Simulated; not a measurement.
**TiNi (Pm-3m): band-structure transport figures**

Consider the following.

```
CELL_PARAMETERS angstrom
      2.97031     0.00000     0.00000
      0.00000     2.97031     0.00000
      0.00000     0.00000     2.97031
ATOMIC_POSITIONS crystal
  Ti 0.50000 0.50000 0.50000
  Ni 0.00000 0.00000 0.00000
```

Computed with PBEsol, rigid bands (plane waves, PAW, scalar-relativistic). Cell: cell and atoms relaxed with PBEsol.

| Property | Result |
|---|---|
| density of states at the Fermi level | 2.69 states/(eV·cell), both spins |
| bare Sommerfeld coefficient | 3.2 mJ/(mol of atoms·K²) |
| Drude plasma energy | 6.0 eV |
| root-mean-square Fermi velocity | 3.7e5 m/s |
| resistivity times τ | 13.4 ×10⁻²² Ω·m·s |

A metal at this level (no band gap); rigid bands, thermally averaged at 300 K, both spins. Spin-orbit coupling is left out. τ is one relaxation time for all states.

This is the B2 (CsCl-type) austenite, the high-temperature phase of TiNi, held here in its ideal cubic structure; on cooling, the real alloy transforms to martensite. Run without spin polarization.
